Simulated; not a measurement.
# A computed series for SiC: response to strain

Base system: SiC in the zinc blende structure (space group F-43m, No. 216).

```
CELL_PARAMETERS angstrom
      0.00000     2.17816     2.17816
      2.17816     0.00000     2.17816
      2.17816     2.17816     0.00000
ATOMIC_POSITIONS crystal
  C  0.25000 0.25000 0.25000
  Si 0.00000 0.00000 0.00000
```

Strains are applied to the cell and any free atomic positions relax.

Calculations: plane-wave PAW DFT at the r2SCAN level (unnamed code 500 eV), no spin-orbit coupling.

```csv
isotropic strain (%),band gap (eV)
-5.19,1.59
-0.29,1.71
0,1.71
0.54,1.72
0.57,1.72
0.62,1.73
```

Fit E_g = E₀ + Dε (ε in %) to the rows shown.

Least squares on the printed values gives E₀ = 1.71 eV, D = 23.2 meV per % of strain (largest residual 0.01 eV). The slope rests mostly on the strongly compressed row at -5.19%.

Stability against distortions was not tested.
